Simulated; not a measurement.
Worked example: self-consistent single point of SiC (F-43m, 2 atoms in the cell) in the unnamed code.

Method of the run: HSE06, PAW files made with PBE (plane waves; the unnamed code).

```
SiC
1.0
    0.00000     2.12736     2.12736
    2.12736     0.00000     2.12736
    2.12736     2.12736     0.00000
Si C
1 1
Direct
  0.25000   0.25000   0.25000
  0.00000   0.00000   0.00000
```

Reference input (self-consistent single point, DFT, HSE06, plane waves, PAW files made with PBE): basis.ecutwfc = 420 eV; kpoints.mp_grid.grid = 11 11 11; hamiltonian.xc = hse06; hamiltonian.pseudopotentials = {kind: paw} (the program's default PAW files); scf.occupations.method = fixed. This run's input differs from it in these lines:

Unnamed-code input:
```diff
@@ -12,3 +12,3 @@
   mp_grid:
-    grid: [11, 11, 11]
+    grid: [7, 7, 7]
 hamiltonian:
```

The program printed (abridged):

```
   [... inner SCF lines left out ...]
SCF 1 stopped early in 5 iterations: F = -887.042153 eV  dr2 = 4.71e-6
Functional: x = pbe(κ = 0.804, μ = 0.2195149727645171) + 0.25 (exact − pbe) at short range (hse, ω = 0.20786987370883472 Å⁻¹), c = pbe(β = 0.06672455060314922); HSE06 as pw.x's `hse` composes it (authors' and Libxc's form: `xc: wpbeh`)
Exchange kernel: α = 0.2500, screened, ω = 0.2079 Å⁻¹, Wigner–Seitz truncation, v(0) = 1045.2954 eV·Å³, q-mesh 7×7×7, nearest image of the exchange supercell L = 21.06 Å, pair-density grid 12×12×12, without the augmentation charges, whose exchange [...]
SCF 2 stopped early in 6 iterations: F = -887.722832 eV  dr2 = 7.41e-7
hybrid outer 1: dexx = +2.282e-3 eV, tail = 2.44e-6 eV
Exchange kernel: α = 0.2500, screened, ω = 0.2079 Å⁻¹, Wigner–Seitz truncation, v(0) = 1045.2954 eV·Å³, q-mesh 7×7×7, nearest image of the exchange supercell L = 21.06 Å, pair-density grid 12×12×12, without the augmentation charges, whose exchange [...]
SCF 3 converged in 2 iterations: F = -887.722818 eV  dr2 = 5.69e-9
hybrid outer 2: dexx = +2.542e-8 eV, tail = 1.35e-8 eV, Δε = 8.62e-4 eV (about 6.90e-5 eV left of the loop's levels)
hybrid SCF converged: 2 outer / 8 inner (+5 warm-up), last move |dexx| = 2.54e-8 eV, tail = 1.35e-8 eV
Stability not checked (fock_operator)
Free energy (F): -887.722818 eV
Frozen-core exchange: fock
Internal energy: -887.722818 eV  (E = F + TS)
E sigma→0 (E₀):  -887.722818 eV
Fermi energy:    9.784571 eV
--- Forces (eV/Å), atoms counted from 1 ---
  atom   1  Si    -0.00000000     0.00000000    -0.00000000
  atom   2  C      0.00000000    -0.00000000     0.00000000
--- Stress (GPa, compression-positive) ---
       17.412898       0.000000      -0.000000
       -0.000000      17.412898       0.000000
        0.000000       0.000000      17.412898
  P = ⅓ Tr σ = 17.4129 GPa (174.129 kbar)
  The stress holds the Pulay correction. Without it, at fixed plane waves, as pw.x and ABINIT print it: P = 17.2845 GPa
```

The run converged, with 13 iterations in all over 3 SCF loops. Against the reference run the free energy rises by 1.5 meV/atom, the pressure moves little (17.39 to 17.41 GPa) and the gap on the mesh goes from 2.294 to 2.460 eV.

The starting cell comes from a database of computed structures (which also holds hypothetical and non-ambient phases and stackings), without a prior relaxation at this level. Its lattice was rescaled by a random factor within 2.5 % of one. With a pressure of about 17 GPa the cell is away from its equilibrium volume at this level. The unnamed code's pressure includes its estimate of the finite-basis (Pulay) stress. Another mesh or the band path of this cell gives a smaller gap, so this value is not converged in the mesh.
